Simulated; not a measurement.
Starting geometry of a relaxation of a model of amorphous silicon oxide (Si24O47), as a machine-learned potential (CHGNet) left it. It is a model cell: composition and starting density were chosen by hand, and all elements were melted together. Formal charges leave 2 electrons over.

```xyz
71
Lattice="10.2451 0.0000 0.0000 0.0000 10.2451 0.0000 0.0000 0.0000 10.2451" Properties=species:S:1:pos:R:3 pbc="T T T"
Si     1.3747     4.2289     6.9643
Si     9.8423     2.9883     3.7052
Si     6.9587     6.2171     6.4374
Si     0.9277     5.6337     9.4168
Si     4.2051     9.4236     9.5307
Si     9.9659     6.7235     6.9585
Si     1.0123     8.0673     0.9921
Si     7.8647     4.9894     3.8922
Si     9.5912     0.4292    10.0039
Si     0.4519     9.6506     6.0806
Si     3.2820     2.6130     1.7239
Si     7.3754     6.1902     1.2047
Si     7.0736     2.3809     3.0632
Si     5.4045     1.3153     5.3701
Si     5.2994     8.9313     6.8209
Si     3.5352     9.6726     2.0270
Si     6.5518     3.2819     7.4684
Si     3.1664     9.7666     4.9381
Si     1.9703     9.6376     8.8590
Si     6.0715     3.4614     0.4152
Si     9.4106     1.8516     7.1715
Si     8.3754     8.2699     0.9780
Si     0.4496     3.2154     0.8143
Si     2.5234     2.6921     4.6534
O     10.0962     8.1434     6.1467
O      0.0439     3.6567     2.3050
O      3.1447     0.4763     9.2710
O      3.5861     1.2359     5.1346
O      3.2514     3.1994     3.2876
O      0.6802     9.4681     9.9754
O      8.3490     9.7619     0.2849
O      6.2861     3.0688     9.0757
O      0.4010     2.9222     7.2314
O      0.5807     5.4976     6.2742
O      5.3699     9.3450     8.4099
O      2.2157     8.7444     1.7913
O      2.9549     8.3447     9.1440
O      1.9628     4.8112     8.4018
O      7.0339     7.7652     1.8011
O      1.5536     9.7105     4.8488
O      5.9579     7.4779     6.6558
O      8.0169     2.6850     7.0388
O      4.5660     3.1152     0.8992
O      6.3308     5.0777     0.6231
O      8.3732     6.8724     0.0461
O      4.6415     9.3331     0.8557
O      7.2331     6.1347     4.8351
O      9.6430     0.6666     6.0264
O     10.0750     1.6873     0.6332
O      2.0644     3.1149     0.7861
O      2.5766     3.6919     5.9427
O      3.9568     9.3516     3.5820
O      5.9781    10.1491     5.9492
O      3.1646     1.0003     1.9413
O      5.4809     2.4672     6.4927
O      9.1824     4.2368     4.5440
O      0.9601     2.3061     4.3640
O      8.6096     1.9128     3.4520
O      0.2716     6.8246     8.4923
O      8.2452     5.5261     2.4129
O     10.2338     4.4017    10.0216
O      8.3911     6.4300     7.1436
O      6.7145     3.8390     3.7116
O      6.9908     2.5147     1.4226
O      1.4042     6.5883     0.4501
O      9.8441     8.2440     1.7617
O      1.3400     9.9018     7.4339
O      3.7569     8.9488     6.2145
O      5.9658     1.4396     3.8510
O      6.3369     4.8474     7.0713
O      9.2936     0.9393     8.5254
```

Computed with PBE, scalar-relativistic without spin-orbit coupling (plane waves to 420 eV, PAW). Sampling: the zone centre alone; Fermi-Dirac width 0.02 eV; no spin polarisation. The cell may change its shape at fixed volume.

Cut-offs for bonds: Si-Si 2.60 Å, Si-O 1.98 Å, O-O 1.58 Å. Two cations that share two anions don't count as bonded, nor two that share one unless they lie closer than Si-Si 2.38 Å.

Q: What does the relaxation do?

A: The energy falls by 36 meV/atom in 30 steps, and the largest force component goes from 0.62 to 0.015 eV/Å. Self-consistency was reached. Stress components of up to 1.4 GPa stay. Mean coordination at one set of cut-offs (metal atoms count anions alone where O, N, F or Cl are present): Si 4.00 to 3.96, O 2.04 to 2.02. A later run seeded with moments lost them.

Q: How do the atoms move (Å, apart from the cell's own change and a common shift)?

A: 
```csv
atom,dx,dy,dz
O28,0.74,-0.54,0.32
O55,0.72,-0.56,0.14
O41,-0.19,-0.41,0.62
O53,0.36,-0.66,-0.01
Si14,0.47,-0.54,0.10
O69,0.53,-0.45,0.09
O57,-0.28,0.61,-0.01
O68,0.18,-0.55,-0.16
O29,-0.28,0.41,-0.27
O51,-0.05,0.46,-0.27
Si17,0.39,-0.32,0.12
O60,-0.48,0.07,0.06
O56,-0.29,0.37,-0.10
O26,-0.03,0.45,-0.14
O42,0.45,0.07,0.12
Si2,-0.10,0.43,-0.11
O32,0.28,-0.34,0.11
O38,-0.03,0.40,-0.19
O40,0.38,-0.18,0.13
O47,-0.38,0.03,0.20
O70,0.21,-0.32,0.17
Si18,0.33,-0.23,0.04
Si8,-0.37,0.06,0.09
O33,0.34,0.01,0.12
Si15,-0.04,-0.36,0.04
O58,0.06,0.28,-0.22
O48,0.35,0.04,-0.04
Si21,0.36,0.04,0.02
O46,-0.28,-0.07,-0.11
O65,-0.23,0.19,-0.07
O36,-0.26,0.13,0.11
O63,-0.16,-0.15,0.19
Si3,-0.07,-0.16,0.23
Si7,-0.19,0.20,0.07
O59,-0.22,0.18,-0.03
Si4,-0.10,0.22,-0.13
O34,-0.26,-0.05,0.04
O35,-0.23,0.06,-0.10
O52,-0.02,-0.18,-0.19
Si10,0.25,-0.01,-0.02
O66,-0.21,0.13,0.05
Si24,-0.16,0.11,-0.16
O64,-0.20,-0.10,0.10
Si1,0.07,0.19,-0.12
O39,-0.17,0.11,-0.11
O71,0.21,-0.03,-0.02
Si5,-0.20,0.02,-0.07
Si11,-0.11,0.15,-0.09
Si23,0.05,0.19,-0.05
O43,-0.06,-0.04,-0.18
O49,-0.08,0.18,0.01
O62,-0.13,0.14,-0.02
Si12,-0.18,0.01,-0.03
O61,0.07,0.06,-0.15
Si16,-0.17,0.02,0.01
Si20,-0.03,-0.17,0.02
O37,-0.14,-0.03,-0.09
Si6,-0.16,0.06,-0.01
O50,-0.04,0.02,-0.14
O27,-0.11,0.07,0.02
O30,-0.03,0.11,0.07
O44,-0.03,-0.07,-0.10
Si13,0.06,-0.09,0.05
Si9,0.01,0.11,0.01
Si22,-0.08,0.06,0.01
O54,-0.05,0.08,0.01
O31,0.01,0.09,0.00
O45,-0.01,-0.05,0.07
O25,0.02,0.04,-0.06
Si19,-0.05,0.03,-0.01
O67,0.05,-0.01,0.03
```
